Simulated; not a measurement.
Gap of a bare MgO wire along [100], square section, 18 atoms a period at several levels, all on one geometry.

Levels: PBE (plane waves to 420 eV, PAW); r2SCAN (plane waves to 500 eV, PAW); HSE06. Unmarked values and the geometry are of the first. Mesh 1×1×8. No spin polarisation. One-dimensional cell, images about 11 Å apart. An idealised model, cut from the bulk lattice. Symmetry and one short period hold its shape; lower forms weren't sought. HSE06 ran on a 1×1×5 mesh and at PBE's edge points.

```
level   gap (eV)
------  --------
PBE         3.40
r2SCAN      4.04
HSE06        [?]
```

Fill in the missing entries.


- HSE06, gap (eV): 4.75
